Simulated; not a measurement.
BeS under a change: uniaxial strain ε_zz = −2.50 %

Base system: BeS in the zinc blende structure (space group F-43m, No. 216; a = 4.7964 Å). Axes: x, y, z lie along the cube axes.

One thing is altered: uniaxial strain ε_zz = −2.50 %, all other strain components held at zero; the atoms relax in the strained cell.

The values are results of LDA, no spin-orbit coupling, not measurements. Γ-centred 12×12×12 mesh, Fermi–Dirac width 0.05 eV.

| quantity | base | changed | shift |
|---|---|---|---|
| volume per atom | 13.79 Å³ | 13.45 Å³ | -0.34 Å³ |
| space group | F-43m (No. 216) | I-4m2 (No. 119) | – |
| shortest interatomic distance | 2.077 Å | 2.060 Å | -0.017 Å |
| energy relative to the base (free energy F) | 0 meV/atom | +4.6 meV/atom | +4.6 meV/atom |
| pressure (mean of the normal stresses, compression positive) | 0.00 GPa | 2.70 GPa | +2.70 GPa |
| band gap | 2.82 eV | 2.54 eV | -0.288 eV |
| gap character | – | indirect, Γ → M | – |
| electron mass | 0.80 mₑ along k, 0.28 mₑ across (at X) | 0.75 mₑ along k, 0.28 mₑ across (at M) | – |
| hole mass | – | 0.34 mₑ along z, 0.50 mₑ across (at Γ) | – |
| valence-band top at Γ (three highest levels, from the VBM) | 0.00, 0.00, 0.00 eV | 0.00, -0.14, -0.14 eV | – |
| stress (xx, yy, zz, yz, xz, xy; compression positive) | – | (1.89, 1.89, 4.32, 0.00, 0.00, 0.00) GPa | – |

Effective masses come from finite differences of ±0.01 Å⁻¹. Along k means along the line from Γ to the band edge. Whether these cells are dynamically stable was not tested. k-point labels follow each cell's own Brillouin zone.
